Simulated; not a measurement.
A 215-atom cell of Te vacancy in zinc-blende CdTe, charge +2, off equilibrium (a step of a relaxation). These are PBE, PAW (plane waves to 420 eV) values and carry that method's errors. Γ-point k-points, no spin polarisation. The relaxation began from host sites, with small random moves.

```
215
Lattice="19.860 0.000 0.000 0.000 0.000 -19.860 0.000 19.860 0.000" Properties=species:S:1:pos:R:3 pbc="T T T"
Cd     0.014    -0.038    -0.004
Cd    -0.244     3.086    -3.523
Cd     3.538     3.102     0.192
Cd     3.301    -0.041    -3.305
Te     1.684     1.659    -4.960
Te     4.979     1.643    -1.697
Te     4.964     4.931    -4.965
Cd    -0.199     6.841     0.234
Cd     0.003     9.972    -3.301
Cd     3.300     9.975    -0.012
Cd     3.530     6.861    -3.550
Te     1.652    11.597    -1.656
Te     1.611     8.289    -4.980
Te     4.965     8.276    -1.619
Te     4.964    11.586    -4.964
Cd    -0.006    13.250     0.011
Cd    -0.008    16.539    -3.317
Cd     3.315    16.534     0.004
Cd     3.316    13.252    -3.319
Te     1.655    18.195    -1.655
Te     1.656    14.898    -4.968
Te     4.967    14.894    -1.655
Te     4.968    18.216    -4.963
Cd    -0.024    -0.015    -6.631
Cd    -0.008     3.300    -9.939
Cd     3.297     3.318    -6.658
Cd     3.312     0.002    -9.931
Te     1.653     4.965    -8.288
Te     1.654     1.655   -11.584
Te     4.961     1.659    -8.265
Te     4.964     4.965   -11.585
Cd     0.005     6.609    -6.667
Cd     0.003     9.931    -9.930
Cd     3.346     9.947    -6.642
Cd     3.313     6.627    -9.944
Te     1.655    11.579    -8.265
Te     1.655     8.276   -11.586
Te     4.966     8.272    -8.279
Te     4.965    11.586   -11.589
Cd    -0.004    13.245    -6.621
Cd     0.003    16.547    -9.928
Cd     3.315    16.553    -6.619
Cd     3.315    13.240    -9.930
Te     1.657    18.215    -8.267
Te     1.655    14.891   -11.584
Te     4.963    14.899    -8.274
Te     4.963    18.208   -11.583
Cd    -0.003     0.001   -13.236
Cd     0.015     3.321   -16.512
Cd     3.315     3.303   -13.227
Cd     3.338    -0.015   -16.536
Te     1.655     4.968   -14.882
Te     1.628     1.662   -18.211
Te     4.962     1.655   -14.891
Te     4.970     4.998   -18.202
Cd    -0.009     6.629   -13.230
Cd    -0.039     9.951   -16.531
Cd     3.318     9.927   -13.238
Cd     3.306     6.605   -16.509
Te     1.657    11.572   -14.901
Te     1.698     8.289   -18.188
Te     4.964     8.272   -14.907
Te     4.959    11.578   -18.207
Cd     0.000    13.238   -13.239
Cd    -0.001    16.552   -16.553
Cd     3.312    16.550   -13.236
Cd     3.312    13.241   -16.544
Te     1.653    18.214   -14.902
Te     1.656    14.893   -18.201
Te     4.963    14.895   -14.895
Te     4.964    18.201   -18.206
Cd     6.643    -0.021     0.035
Cd     6.664     3.319    -3.307
Cd     9.943     3.304     0.008
Cd     9.933     0.001    -3.310
Te     8.290     4.962    -1.659
Te     8.271     1.656    -4.964
Te    11.584     1.654    -1.655
Te    11.588     4.966    -4.968
Cd     6.663     6.606    -0.013
Cd     6.637     9.944    -3.341
Cd     9.932     9.934     0.006
Cd     9.944     6.627    -3.319
Te     8.266    11.575    -1.651
Te     8.278     8.273    -4.964
Te    11.581     8.276    -1.652
Te    11.585    11.582    -4.958
Cd     6.620    13.242     0.002
Cd     6.620    16.549    -3.310
Cd     9.931    16.551     0.007
Cd     9.929    13.238    -3.308
Te     8.270    18.212    -1.656
Te     8.272    14.893    -4.959
Te    11.583    14.895    -1.655
Te    11.583    18.207    -4.965
Cd     6.626     0.000    -6.627
Cd     6.618     3.306    -9.934
Cd     9.937     3.306    -6.619
Cd     9.930     0.002    -9.930
Te     8.268     4.958    -8.266
Te     8.274     1.658   -11.584
Te    11.588     1.660    -8.278
Te    11.583     4.966   -11.584
Cd     6.638     6.647    -6.636
Cd     6.628     9.941    -9.941
Cd     9.936     9.941    -6.628
Cd     9.934     6.621    -9.922
Te     8.274    11.586    -8.276
Te     8.273     8.269   -11.581
Te    11.588     8.275    -8.271
Te    11.584    11.582   -11.585
Cd     6.625    13.248    -6.629
Cd     6.623    16.552    -9.930
Cd     9.928    16.545    -6.618
Cd     9.935    13.243    -9.932
Te     8.277    18.207    -8.273
Te     8.277    14.896   -11.582
Te    11.586    14.893    -8.268
Te    11.587    18.208   -11.580
Cd     6.627    -0.008   -13.232
Cd     6.641     3.275   -16.526
Cd     9.933     3.307   -13.238
Cd     9.940    -0.011   -16.537
Te     8.267     4.967   -14.900
Te     8.280     1.653   -18.204
Te    11.589     1.657   -14.895
Te    11.583     4.965   -18.202
Cd     6.618     6.624   -13.239
Cd     6.625     9.937   -16.550
Cd     9.926     9.927   -13.236
Cd     9.929     6.625   -16.547
Te     8.275    11.583   -14.896
Te     8.266     8.272   -18.209
Te    11.583     8.272   -14.894
Te    11.588    11.585   -18.208
Cd     6.626    13.245   -13.242
Cd     6.629    16.543   -16.542
Cd     9.938    16.549   -13.236
Cd     9.937    13.241   -16.545
Te     8.276    18.202   -14.892
Te     8.275    14.892   -18.206
Te    11.591    14.896   -14.894
Te    11.589    18.208   -18.208
Cd    13.239     0.002    -0.003
Cd    13.223     3.302    -3.317
Cd    16.505     3.322    -0.006
Cd    16.527    -0.019    -3.347
Te    14.880     4.962    -1.656
Te    14.888     1.656    -4.967
Te    18.190     1.643    -1.612
Te    18.199     5.001    -4.972
Cd    13.224     6.625     0.006
Cd    13.236     9.923    -3.312
Cd    16.529     9.946     0.030
Cd    16.512     6.611    -3.295
Te    14.903    11.574    -1.662
Te    14.904     8.268    -4.959
Te    18.209     8.273    -1.682
Te    18.207    11.579    -4.964
Cd    13.244    13.240    -0.004
Cd    13.235    16.550    -3.313
Cd    16.552    16.548     0.004
Cd    16.555    13.245    -3.309
Te    14.904    18.211    -1.655
Te    14.894    14.892    -4.960
Te    18.207    14.894    -1.652
Te    18.204    18.202    -4.967
Cd    13.232    -0.011    -6.635
Cd    13.244     3.312    -9.936
Cd    16.534     3.277    -6.638
Cd    16.545    -0.011    -9.943
Te    14.908     4.966    -8.271
Te    14.901     1.660   -11.588
Te    18.206     1.651    -8.277
Te    18.208     4.965   -11.585
Cd    13.244     6.620    -6.622
Cd    13.240     9.932    -9.933
Cd    16.542     9.934    -6.618
Cd    16.555     6.627    -9.934
Te    14.896    11.583    -8.274
Te    14.897     8.272   -11.586
Te    18.207     8.278    -8.266
Te    18.209    11.584   -11.581
Cd    13.239    13.237    -6.619
Cd    13.235    16.548    -9.927
Cd    16.539    16.538    -6.626
Cd    16.545    13.238    -9.933
Te    14.898    18.204    -8.276
Te    14.896    14.897   -11.583
Te    18.205    14.893    -8.277
Te    18.210    18.202   -11.586
Cd    13.240    -0.003   -13.236
Cd    13.238     3.307   -16.552
Cd    16.557     3.308   -13.242
Cd    16.548    -0.001   -16.550
Te    14.904     4.962   -14.904
Te    14.903     1.657   -18.210
Te    18.212     1.658   -14.908
Te    18.203     4.931   -18.201
Cd    13.239     6.620   -13.239
Cd    13.232     9.937   -16.539
Cd    16.541     9.943   -13.229
Cd    16.534     6.653   -16.531
Te    14.896    11.586   -14.892
Te    14.890     8.272   -18.204
Te    18.203     8.276   -14.890
Te    18.202    11.587   -18.205
Cd    13.241    13.242   -13.233
Cd    13.245    16.551   -16.548
Cd    16.550    16.547   -13.242
Cd    16.543    13.250   -16.537
Te    14.900    18.209   -14.896
Te    14.898    14.894   -18.207
Te    18.212    14.896   -14.895
Te    18.208    18.216   -18.209
```

### Question
Which atoms (counted from 1) feel the largest forces, and how much energy is released by the end of this relaxation?

### Answer

| atom | Fx | Fy | Fz | size (eV/Å) |
|---|---|---|---|---|
| Cd3 | 0.19 | -0.23 | 0.24 | 0.38 |
| Cd8 | -0.23 | 0.21 | 0.19 | 0.36 |
| Cd2 | -0.18 | -0.21 | -0.21 | 0.34 |
| Cd11 | 0.20 | 0.19 | -0.18 | 0.33 |
Relaxation lowers the energy by 0.27 eV.
